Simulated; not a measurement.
## A computed series for Hf: response to strain

Consider Hf in the hcp (Mg type) structure (space group P6_3/mmc, No. 194; a = 3.1983 Å, c = 5.0488 Å; relaxed with 0.1 eV smearing). Axes: x lies along a and z along c of the hexagonal cell.

Strains are applied to the cell and any free atomic positions relax.

Computed with Kohn–Sham DFT with the r2SCAN functional, run with PAW and 500 eV plane waves, spin-orbit coupling left out.

Candidates:
(a) uniaxial strain ε_xx = −1.00 %
(b) uniaxial strain ε_xx = −2.50 %
(c) uniaxial strain ε_xx = −1.50 %
(d) uniaxial strain ε_xx = −2.00 %
(e) uniaxial strain ε_xx = −3.00 %

Notes on the quantities. energy relative to the base: free energy F.

Question: Order them by energy relative to the base, lowest first.

Answer: (a) uniaxial strain ε_xx = −1.00 % (+1.3 meV/atom), (c) uniaxial strain ε_xx = −1.50 % (+3.0 meV/atom), (d) uniaxial strain ε_xx = −2.00 % (+5.5 meV/atom), (b) uniaxial strain ε_xx = −2.50 % (+8.6 meV/atom), (e) uniaxial strain ε_xx = −3.00 % (+13 meV/atom)

No phonon test of stability was made. The final runs are not spin-polarised.
